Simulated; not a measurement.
**BAsO4, pressure series**

Start from BAsO₄ (space group I-4, No. 82).

Space group I-4 (No. 82); a = b = 4.5107 Å, c = 6.7987 Å, α = β = γ = 90.00°

| atom | site | symmetry | x | y | z |
|---|---|---|---|---|---|
| B | 2d | -4.. | 0.5000 | 0.0000 | 0.2500 |
| As | 2a | -4.. | 0.0000 | 0.0000 | 0.0000 |
| O | 8g | 1 | 0.3409 | 0.2235 | 0.3672 |
(The calculation used a cell of 6 atoms; values per cell refer to that cell.)

Cell and atoms are relaxed at each pressure.

The values are results of PBEsol, no spin-orbit coupling, not measurements.

```csv
pressure (GPa),volume per atom (Å³/atom)
-1,11.766
0,11.527
0.3,11.463
0.7,11.374
1.5,?
3,10.915
5,10.572
7.5,10.200
10,9.875
```

Task: Fit the third-order Birch–Murnaghan form P(V) = (3B₀/2)[(V₀/V)^(7/3) − (V₀/V)^(5/3)]·[1 + (3/4)(B₀′ − 4)((V₀/V)^(2/3) − 1)] (squares taken in P) to the rows shown and predict the withheld row.

Result: Least squares on the printed values gives V₀ = 11.528 Å³/atom, B₀ = 50.1 GPa, B₀′ = 3.3; this predicts 11.204 Å³/atom, and the run gives 11.208 Å³/atom, 0.004 higher.

Load acts through the strain it causes; cell and atoms are relaxed under it. Whether these cells are dynamically stable was not tested. No other phases were tried under pressure.
